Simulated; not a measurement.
Step 1 of the relaxation of Li interstitial in zinc-blende ZnSe, charge +1: positions (Å) and forces (eV/Å). Computed with PBE, PAW (plane waves to 420 eV). 2×2×2 shifted k-points, no spin polarisation. The relaxation began from host sites, with small random moves. Other starts of this defect can end lower.

```
65
Lattice="11.4690 0.0000 0.0000 0.0000 0.0000 -11.4690 0.0000 11.4690 0.0000" Properties=species:S:1:pos:R:3:forces:R:3 pbc="T T T"
Zn     0.0031    -0.0024     0.0081   -0.0423   -0.0741   -0.1013
Zn     0.0009     2.8584    -2.8684    0.0104    0.0980   -0.0123
Zn     2.8753     2.8632    -0.0008   -0.0594    0.0379   -0.0139
Zn     2.8759     0.0004    -2.8648   -0.1106   -0.0179   -0.0230
Se     1.4375     4.3046    -1.4264    0.0363   -0.0836   -0.0906
Se     1.4329     1.4421    -4.3039    0.2058    0.0585   -0.0884
Se     4.3055     1.4394    -1.4388    0.0049   -0.0624    0.0189
Se     4.3356     4.3472    -4.3166   -0.0119   -0.3212    0.1816
Zn    -0.0047     5.7410    -0.0040    0.0132    0.0285    0.0265
Zn     0.0029     8.6041    -2.8591    0.0155   -0.0194    0.0030
Zn     2.8635     8.6034     0.0080   -0.0416   -0.0676   -0.0461
Zn     2.8674     5.7256    -2.8688   -0.2397    0.2928    0.2501
Se     1.4350    10.0269    -1.4309    0.0399    0.1113   -0.0073
Se     1.4282     7.1613    -4.2986    0.0770   -0.0032   -0.0634
Se     4.3072     7.1695    -1.4399   -0.0372   -0.0677    0.0232
Se     4.3035    10.0268    -4.3017   -0.0465    0.0882   -0.0277
Zn     0.0056    -0.0020    -5.7412   -0.0212    0.0325    0.0889
Zn     0.0042     2.8738    -8.6063   -0.0156   -0.0339    0.0200
Zn     2.9008     2.9161    -5.7439   -0.7647    0.0038    0.2819
Zn     2.8600     0.0050    -8.6036   -0.2449   -0.2764   -0.2843
Se     1.4371     4.2926    -7.1692    0.0633    0.0698   -0.0148
Se     1.4257     1.4335   -10.0397    0.1483    0.0543    0.0971
Se     4.2853     1.4282    -7.1105   -0.1375   -0.0578   -0.4674
Se     4.3066     4.3007   -10.0423   -0.0012   -0.0954    0.2012
Zn    -0.0070     5.7343    -5.7401    0.0182    0.0005    0.0425
Zn    -0.0055     8.5975    -8.6075    0.0159    0.0084   -0.0501
Zn     2.8634     8.5988    -5.7421   -0.0701   -0.0047    0.0798
Zn     2.8718     5.7411    -8.6058   -0.0589   -0.0289   -0.0238
Se     1.4280    10.0411    -7.1723    0.0934    0.0032    0.0029
Se     1.4286     7.1638   -10.0293    0.0550    0.0178   -0.0245
Se     4.2952     7.1653    -7.1617    0.0254    0.0037   -0.0971
Se     4.3034    10.0412   -10.0418   -0.0042    0.0578    0.1723
Zn     5.7407    -0.0049     0.0043   -0.0018    0.0152   -0.0515
Zn     5.7676     2.8388    -2.8260   -0.1281    0.2375    0.3024
Zn     8.6091     2.8642    -0.0042   -0.0135    0.0771   -0.0009
Zn     8.5955     0.0030    -2.8730    0.2319   -0.2481    0.2482
Se     7.1674     4.3097    -1.4321    0.0374   -0.0384    0.0459
Se     7.1905     1.4876    -4.2871   -0.1623   -0.3662   -0.3011
Se    10.0341     1.4424    -1.4353   -0.0284   -0.0921   -0.0118
Se    10.0292     4.3074    -4.3016    0.0676   -0.0655   -0.0001
Zn     5.7379     5.7322     0.0080    0.0046    0.0695   -0.0701
Zn     5.7342     8.5995    -2.8760    0.0646   -0.0571    0.0156
Zn     8.6082     8.6035    -0.0060    0.0207   -0.0276   -0.0185
Zn     8.6058     5.7315    -2.8598   -0.0072    0.0809   -0.0431
Se     7.1609    10.0300    -1.4334    0.0291    0.1107   -0.0824
Se     7.1764     7.1716    -4.3007   -0.1063   -0.1134   -0.1117
Se    10.0432     7.1713    -1.4368   -0.0680   -0.0333    0.0214
Se    10.0432    10.0363    -4.2966   -0.0883    0.0850   -0.0670
Zn     5.6898    -0.0247    -5.7660    0.3948   -0.4850    0.3383
Zn     5.6942     2.8237    -8.5929    0.2361    0.2527   -0.4823
Zn     8.6534     2.8521    -5.7610    0.2843    0.1800    0.2103
Zn     8.6010    -0.0032    -8.6101    0.0062   -0.0139   -0.0232
Se     7.1956     4.3332    -7.1257   -0.1613   -0.4959   -0.3604
Se     7.1656     1.4408   -10.0402   -0.0464    0.0003    0.1486
Se    10.0290     1.4391    -7.1650    0.0987   -0.1404   -0.1658
Se    10.0395     4.2952   -10.0298   -0.0985    0.0393    0.0133
Zn     5.7345     5.7167    -5.7918    0.0806    0.7856    0.2953
Zn     5.7310     8.5954    -8.5964   -0.0211   -0.0028   -0.0642
Zn     8.5987     8.6102    -5.7356    0.0456   -0.0597    0.0623
Zn     8.6006     5.7315    -8.5933    0.2339    0.2808   -0.3477
Se     7.1633    10.0302    -7.1737   -0.0221    0.1455    0.0360
Se     7.1642     7.1742   -10.0407    0.0339   -0.0880    0.1115
Se    10.0373     7.1676    -7.1769   -0.0720    0.0025    0.0768
Se    10.0352    10.0293   -10.0421   -0.0174    0.0682    0.0598
Li     5.6896     2.8352    -5.7580    0.2575    0.1442    0.1622
```

The cell's energy here lies 0.32 eV above the relaxed end, reached after 4 steps.
